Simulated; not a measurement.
**Response to strain in LaN**

The parent structure is LaN in the rock salt structure (space group Fm-3m, No. 225; a model cell).

```
CELL_PARAMETERS angstrom
      0.00000     2.65522     2.65522
      2.65522     0.00000     2.65522
      2.65522     2.65522     0.00000
ATOMIC_POSITIONS crystal
  La 0.50000 0.50000 0.50000
  N  0.00000 0.00000 0.00000
```

Cartesian axes are those of the cell as printed.

Strains are applied to the cell and any free atomic positions relax; under stress the whole cell relaxes.

The values are results of PBE, PAW, 420 eV (spin-orbit coupling left out), not measurements.

Notes on the quantities. energy relative to the base: free energy F.

| variant | energy relative to the base | space group | shortest interatomic distance |
|---|---|---|---|
| base | 0 meV/atom | Fm-3m (No. 225) | 2.655 Å |
| isotropic strain +0.44 % | … | Fm-3m (No. 225) | 2.667 Å |
| uniaxial stress, 5 GPa compression along x | +8.0 meV/atom | I4/mmm (No. 139) | 2.580 Å |
| tensor shear ε_xz = −1.04 % | +1.8 meV/atom | Immm (No. 71) | 2.655 Å |

### Question
Complete the table.

### Answer

- isotropic strain +0.44 %, energy relative to the base: +1.2 meV/atom

Beyond what the load breaks, stability against distortions was not tested. The base started in P3_121 and relaxed to Fm-3m at this level. All final runs are without spin polarisation.
